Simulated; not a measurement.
Subject: the energy of configuration A over configuration B. The value is E(A) − E(B).

Cell A: a stack of composition HfSi2As4 on the in-plane vectors of As (R-3m) (0001), but not a cut of that crystal, 7 atoms, hexagonal cell of 3.78 Å (12.4 Å²), symmetry P-6m2, 9.9 Å thick under 16 Å of vacuum, so it may be strained; planes from bottom to top: As | Si | As | Hf | As | Si | As; foreign atoms: Hf bound to 6 As at 2.68 Å; two times Si bound to 4 As at 2.34–2.43 Å; a model cell; spin state with PBE: run without spin, k-point mesh 9×9×1.
```yaml
crystal:
  lattice:
    - [3.78374, 0.00000, 0.00000]
    - [-1.89187, 3.27682, 0.00000]
    - [0.00000, 0.00000, 25.62263]
  atoms:
    - { symbol: Hf, position: [0.33333, 0.66667, 0.50000] }
    - { symbol: As, position: [0.66667, 0.33333, 0.56061] }
    - { symbol: Si, position: [0.66667, 0.33333, 0.65184] }
    - { symbol: As, position: [0.33333, 0.66667, 0.69310] }
    - { symbol: As, position: [0.66667, 0.33333, 0.43939] }
    - { symbol: Si, position: [0.66667, 0.33333, 0.34816] }
    - { symbol: As, position: [0.33333, 0.66667, 0.30690] }
```

Cell B: a stack of composition HfSi2As4 on the in-plane vectors of As (R-3m) (0001), but not a cut of that crystal, 7 atoms, hexagonal cell of 3.78 Å (12.4 Å²), symmetry P-6m2, 9.8 Å thick under 16 Å of vacuum, so it may be strained; planes from bottom to top: As | Si | As | Hf | As | Si | As; foreign atoms: Hf bound to 6 As at 2.68 Å; two times Si bound to 4 As at 2.32–2.42 Å; a model cell; spin state with PBE: run without spin, k-point mesh 9×9×1.
```xyz
7
Lattice="3.7837 0.0000 0.0000 -1.8919 3.2768 0.0000 0.0000 0.0000 25.6226" Properties=species:S:1:pos:R:3 pbc="T T T"
Hf     0.0000     2.1845    12.8113
As     1.8919     1.0923    14.3632
Si     1.8919     1.0923    16.6860
As     0.0000     0.0000    17.7329
As     1.8919     1.0923    11.2594
Si     1.8919     1.0923     8.9367
As     0.0000     0.0000     7.8897
```

Computed with an electronic-structure code (plane waves, PAW), the program's default PAW set, cutoff 420 eV, 500 eV for r2SCAN. The structures are at rest with PBE+D3(BJ), within the held lattices; other levels are single points on them. HSE06 runs on coarser k-point meshes, mended by the PBE difference between the two meshes. Neutral cells; Fermi-Dirac smearing of at most 0.05 eV in the solids, energies taken to zero width. The lattices are those relaxed with PBE+D3(BJ) or held as stated, so at other levels the solids can be strained, which adds to the spread. A dispersion term (D3(BJ), or D4 for r2SCAN) was computed beside these levels and is taken off wherever the name lacks it. No zero-point or thermal terms. Cells are local rest points, mostly with their start's symmetry. Spin-orbit coupling is left out. Values are for these cell sizes. The state moves with the level: B is free of partly filled levels with r2SCAN but metallic or partly filled with PBE. The state moves with the level: B is free of partly filled levels with r2SCAN+D4 but metallic or partly filled with PBE. The state moves with the level: A is free of partly filled levels with HSE06 but metallic or partly filled with PBE; B is free of partly filled levels with HSE06 but metallic or partly filled with PBE. Cell A has symmetry P-6m2 and got no random move, so less symmetric positions, which may lie lower, weren't tried. Cell B has symmetry P-6m2 and got no random move, so less symmetric positions, which may lie lower, weren't tried.

### Question
Estimate the value that PBE+D3(BJ) returns for this input.

### Answer
0.07 eV for A less B, so B lies lower.

### Question
What do the other levels give, and how wide is the spread?

### Answer
| Method | value (eV) | less PBE+D3(BJ) |
|---|---|---|
| PBE | 0.06 | -0.01 |
| r2SCAN | 0.08 | 0.01 |
| r2SCAN+D4 | 0.08 | 0.01 |
| HSE06 | 0.07 | 0.00 |

The levels span only 0.02 eV, too little to tell them apart.

The program is a code for electronic structure.
